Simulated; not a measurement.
System: Ca(OH)₂ (P-3m1, No. 164). Method: r²SCAN (plane waves, PAW).

Settings: plane-wave cutoff 560 eV, 12×12×8 k mesh (along the axes of the cell as run), Fermi–Dirac smearing 0.01 eV, scalar-relativistic PAW data made under PBE.

Shape and atoms are relaxed at each volume.

The direct gap at Γ against volume; x = 100 ln(V/10.762 Å³). One gap is withheld.

```csv
V (Å³/atom),x,gap (eV)
10.331,-4.09,?
10.546,-2.03,4.988
10.762,0.00,4.905
10.977,1.98,4.825
11.192,3.92,4.749
```

### Question
Fit a straight line to the rows shown, give the volume deformation potential and predict the withheld gap.

### Answer
Means of the 4 rows: x̄ = 0.968, ȳ = 4.8667 eV. Σ(x − x̄)(y − ȳ) = -0.7904 and Σ(x − x̄)² = 19.663, so the slope is -0.0402 eV per unit of x, and dE_g/d ln V = -4.0 eV. At x = -4.09: 4.8667 + (-0.0402) × (-4.09 − (0.968)) = 5.070 eV. The run gives 5.074 eV, 0.004 eV above the line.

Note: the relaxation could not lower the start's symmetry, so the cell can be a saddle point above a distorted one.

The program is a code for electronic structure.
